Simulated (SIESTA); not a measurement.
# A short convergence ladder for GaN (R3m, 2 atoms in the cell)

```xyz
2
Lattice="0.0000 2.2487 2.2487 2.2487 0.0000 2.2487 2.2487 2.2487 0.0000" Properties=species:S:1:pos:R:3 pbc="T T T"
Ga     0.0289     0.0289     0.0289
N      1.1243     1.1243     1.1243
```

Base method: GGA PBE, numerical atomic orbitals DZP, PseudoDojo PBE standard norm-conserving potentials (rewritten from UPF to PSML) (SIESTA).

Base settings: XC.functional = GGA; XC.authors = PBE; potentials = PseudoDojo PBE standard; PAO.BasisSize = DZP; PAO.EnergyShift = 0.01 Ry; MeshCutoff = 400 Ry; kgrid.MonkhorstPack = 4 4 4; OccupationFunction = FD; ElectronicTemperature = 232.09 K; MaxSCFIterations = 150.

**The width of Fermi-Dirac smearing**

The mesh stays at the base's, so the ladder's end is converged at best in this setting alone.

Only quantities that move along the ladder and can be compared are tabulated; the gap is left out on so coarse a mesh.

```tsv
ElectronicTemperature	free energy less the last step's (meV/atom)	pressure (GPa)	largest difference of a force vector from the last step's (eV/Å)
11604.5 K	-118.88	13.59	0.037
5802.26 K	-8.75	9.42	0.006
2320.9 K	-0.13	8.71	0.000
1160.45 K	0.00	8.67	0.000
```

Widest ElectronicTemperature that holds the free energy within 5 meV/atom of the last step, with all finer ones: 2320.9 K; the step before is off by 8.8 meV/atom.

Widest ElectronicTemperature that holds the pressure within 1 GPa of the last step, with all finer ones: 5802.26 K; the step before is off by 4.9 GPa.

Widest ElectronicTemperature that holds the forces within 0.005 eV/Å of the last step, with all finer ones: 2320.9 K; the step before is off by 0.006 eV/Å.

On the base run: the starting cell has typed, rounded lattice constants, without a prior relaxation at this level. Its lattice was rescaled by up to half a per cent. One atom was moved a little off its site on purpose. Values carry the incompleteness of an atom-centred basis. In the base run, with a pressure of about 9 GPa the cell is away from its equilibrium volume at this level.
